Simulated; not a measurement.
```
CELL_PARAMETERS angstrom
      4.60327     0.00000     0.00000
      0.00000     6.51000     0.00000
      0.00000     0.00000    32.79194
ATOMIC_POSITIONS crystal
  In 0.00000 0.00186 0.00387
  Sb 0.50000 0.25268 0.99796
  In 0.50000 0.47993 0.07203
  Sb 0.00000 0.73665 0.07304
  In 0.00000 0.98485 0.14510
  Sb 0.50000 0.24032 0.14512
  In 0.50000 0.48497 0.21759
  Sb 0.00000 0.74019 0.21759
  In 0.00000 0.98485 0.29008
  Sb 0.50000 0.24032 0.29006
  In 0.50000 0.47993 0.36315
  Sb 0.00000 0.73665 0.36214
  In 0.00000 0.00186 0.43132
  Sb 0.50000 0.25268 0.43722
  Mg 0.50000 0.50690 0.50695
  Te 0.00000 0.75784 0.50689
  Mg 0.00000 0.01153 0.57703
  Te 0.50000 0.26008 0.57767
  Mg 0.50000 0.51017 0.64762
  Te 0.00000 0.76021 0.64719
  Mg 0.00000 0.00938 0.71759
  Te 0.50000 0.25939 0.71759
  Mg 0.50000 0.51017 0.78756
  Te 0.00000 0.76021 0.78799
  Mg 0.00000 0.01153 0.85815
  Te 0.50000 0.26008 0.85752
  Mg 0.50000 0.50690 0.92823
  Te 0.00000 0.75784 0.92829
```

Values marked by level come from PBE (plane waves to 420 eV, PAW); HSE06 (plane waves to 420 eV, PAW); HSE06 with spin-orbit coupling (plane waves to 420 eV, PAW). Geometries and values that name no level are of the first. Values not marked SOC have no spin–orbit coupling. Its k-point mesh 7×5×1, Fermi–Dirac width 0.01 eV. HSE06 ran on meshes of its own (4×3×1, 4×3×4); its edges and gaps are taken over the mesh and over extra points off it, mostly where PBE has its edges.

Problem. This cell holds two materials in layers. Name them, and give its gap and band alignment.

Solution. A (110) superlattice of 7 layers of InSb and 7 of MgTe (both in the zinc blende type), in-plane lattice that of MgTe; the cell holds In7Sb7Mg7Te7 (MgTe held in this type, which need not be the stable form). Offsets are the edge of MgTe less that of InSb.
The strain of bulk InSb held on this lattice, in plane and along the normal is -1.90 %, then +1.41 %, the PBE gap of the superlattice over the mesh and listed points off it is 0.14 eV and the HSE06 gap of the superlattice over the mesh and listed points off it is 0.70 eV. The HSE06+SOC gap of the superlattice over the mesh and listed points off it is 0.56 eV and the valence offset with the HSE06 line-up is -1.61 eV. The conduction offset with the HSE06 line-up is +1.42 eV, the valence offset (HSE06+SOC) is -1.58 eV and the conduction offset (HSE06+SOC) is +1.25 eV. The alignment (HSE06+SOC) is type I (straddling).
